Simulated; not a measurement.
**What Sn on a S site (antisite), symmetric start does to SnS2**

Consider a 9-atom supercell of SnS2 in the CdI2 type structure (space group P-3m1, No. 164; a = 3.669 Å, c = 5.806 Å; layered, stacked along the Cartesian z axis) at its relaxed geometry.

Modification: a neutral Sn on a S site (antisite), symmetric start, atoms relaxed at fixed cell.

The values are results of PBE-D3(BJ) (PAW; 420 eV plane waves; without spin-orbit coupling), not measurements. Γ-centred 5×5×5 mesh, Fermi–Dirac width 0.01 eV.

The pressure goes from zero to 2.5 GPa and the energy gained by relaxation amounts to 2.20 eV. The largest displacement of a host atom from its site in the perfect cell amounts to 0.21 Å and the shift of the substituted atom off its lattice site comes out as 1.09 Å.

Final structure:

```yaml
crystal:
  lattice:
    - [5.50409, -3.17779, 0.00000]
    - [0.00000, 6.35558, 0.00000]
    - [-1.83470, -3.17779, 5.80621]
  atoms:
    - { symbol: Sn, position: [0.99642, 0.98942, 0.98699] }
    - { symbol: Sn, position: [0.65967, 0.32391, 0.98699] }
    - { symbol: Sn, position: [0.33091, 0.66066, 0.98699] }
    - { symbol: Sn, position: [0.14310, 0.61954, 0.42931] }
    - { symbol: S, position: [0.75270, 0.83873, 0.25809] }
    - { symbol: S, position: [0.41609, 0.16552, 0.24828] }
    - { symbol: S, position: [0.55410, 0.78776, 0.70111] }
    - { symbol: S, position: [0.24669, 0.13412, 0.70111] }
    - { symbol: S, position: [0.90032, 0.48034, 0.70111] }
```

Other magnetic orders, which the real material may have, were not ruled out. The cell is small, so the values are those of an ordered compound at a high defect concentration; dilute-limit values will differ. A case with no gap was solved on a k-mesh chosen for an insulator, which is coarse for it. The defect started on the symmetric site and kept its symmetry, so it may sit on a saddle. Seeded moments were not kept for Sn on a S site (antisite). The defect cell is spin-polarised and ends with 0.0 μB.
